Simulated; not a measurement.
Take CdTe in the zinc blende structure (space group F-43m, No. 216; a = 6.619 Å) as the base. Axes: x, y, z lie along the cube axes.

All numbers come from PBE, without spin-orbit coupling, earlier PAW set.

Strains are applied to the cell and any free atomic positions relax; under biaxial strain the out-of-plane vector relaxes too.

One change was made to it. Results:

```csv
quantity,base,after
band gap,0.58 eV,0.24 eV
energy relative to the base (free energy F),0 meV/atom,+55 meV/atom
```

Which change produced these results?
A. biaxial strain +3.45 %, plane normal [111], relaxed out of plane
B. biaxial strain +2.30 %, plane normal [110], relaxed out of plane
C. isotropic strain −3.19 %
D. isotropic strain +4.25 %

D, isotropic strain +4.25 %. For comparison, the band gap in the other runs: biaxial strain +3.45 %, plane normal [111], relaxed out of plane gives 0.38 eV; isotropic strain −3.19 % gives 0.88 eV; biaxial strain +2.30 %, plane normal [110], relaxed out of plane gives 0.38 eV.

A biaxial case was relaxed in a doubled cell and then solved in the primitive one. With Te present, leaving out spin-orbit coupling can change the band edges. Whether these cells are dynamically stable was not tested. A zero or small gap of CdTe under isotropic strain +4.25 % can be the functional's error rather than a property of the material.
